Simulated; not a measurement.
The parent structure is K in the bcc (W type) structure (space group Im-3m, No. 229; a = 5.2123 Å). Axes: x, y, z lie along the cube axes.

All numbers come from PBEsol, no SOC.

For the base:

```
Quantity            Value
---------------  --------
Volume per atom  70.80 Å³
Pressure          0.0 GPa
```

One thing is altered: compressive biaxial strain of 3.76 % in the plane normal to [001], as in epitaxy on a mismatched substrate; the out-of-plane cell vector and the atoms relax.

**Question.** Estimate the effect on the volume per atom, energy relative to the base and pressure.

**Answer.** The volume per atom stays nearly unchanged (70.80 Å³ before, 70.75 Å³ after), as the out-of-plane expansion makes up for the in-plane compression; the energy stays essentially unchanged; the pressure (mean of the normal stresses, compression positive) stays 0.0 GPa.

Potassium is so soft that the small stresses left after relaxation shift the volume by as much as the difference shown, so its sign is not settled. Strain energies this small are also uncertain on the 13×13×13 mesh. Stability against distortions was not tested.
